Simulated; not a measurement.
The reference is SnSe2 in the CdI2 type structure (space group P-3m1, No. 164; a = 3.794 Å, c = 5.744 Å; layered, stacked along the Cartesian z axis). Axes: x lies along a and z along c of the hexagonal cell.

The values are results of plane-wave PAW DFT at the PBEsol-D3(BJ) level (unnamed code 420 eV), no spin-orbit coupling, not measurements.

Before the change:

```
Quantity                         Value
-----------------------------  -------
Pressure                       0.0 GPa
Shortest interatomic distance  2.704 Å
```

Modification: uniaxial strain ε_xx = +1.50 %, all other strain components held at zero; the atoms relax in the strained cell.

### Question
What happens to the energy relative to the base, pressure and shortest interatomic distance?

### Answer
The energy grows by 1.8 meV/atom; the pressure (mean of the normal stresses, compression positive) goes from zero to -0.9 GPa; the shortest interatomic distance stays essentially unchanged (2.702 Å after the strain, 2.704 Å before).

Both states were computed on a Γ-centred 10 × 10 × 6 k-mesh; at this level SnSe2 has next to no gap. Stability against distortions was not tested. The final runs are not spin-polarised. Gaps under 0.05 eV, about the width of the smearing, are given as zero.
